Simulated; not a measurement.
Base system: MgO in the rock salt structure (space group Fm-3m, No. 225; a = 4.204 Å).

The other end (x = 1) is BaO in the rock salt structure (space group Fm-3m, No. 225): 21.30 Å³/atom, gap 2.38 eV.

Computed with r2SCAN, PAW, 500 eV (without spin-orbit coupling).

Before the change:

Gap character: direct at Γ
Volume per atom: 9.29 Å³
Band gap: 5.68 eV

Modification: a fraction x = 0.75 of the Mg sites is given to Ba, ordered in a cell of 8 atoms (starting symmetry P4/mmm) and fully relaxed.

Starting cell:

```yaml
crystal:
  lattice:
    - [0.00000, -2.63509, -2.63509]
    - [0.00000, -2.63509, 2.63509]
    - [-10.54035, 0.00000, 0.00000]
  atoms:
    - { symbol: O, position: [0.00000, 0.00000, 0.00000] }
    - { symbol: O, position: [0.50000, 0.50000, 0.75000] }
    - { symbol: O, position: [0.00000, 0.00000, 0.50000] }
    - { symbol: O, position: [0.50000, 0.50000, 0.25000] }
    - { symbol: Ba, position: [0.00000, 0.00000, 0.75000] }
    - { symbol: Mg, position: [0.50000, 0.50000, 0.50000] }
    - { symbol: Ba, position: [0.00000, 0.00000, 0.25000] }
    - { symbol: Ba, position: [0.50000, 0.50000, 0.00000] }
```

Question: What happens to the gap character?

Answer: The gap character (in this cell's own zone, which can be folded) changes from direct at Γ to indirect, M → Γ.

Question: What happens to the mixing energy?

Answer: The mixing energy amounts to +0.261 eV/atom.

Question: What happens to the volume per atom?

Answer: The volume per atom rises by 9.88 Å³ to 19.17 Å³.

Question: Estimate the effect on the band gap.

Answer: The band gap shrinks by 3.486 eV (5.68 eV → 2.20 eV).

Each cell is one ordered arrangement of few atoms, which overstates ordering effects compared with a random alloy. No phonon test of stability was made. Labels are those of the standard path for the cell's own space group.
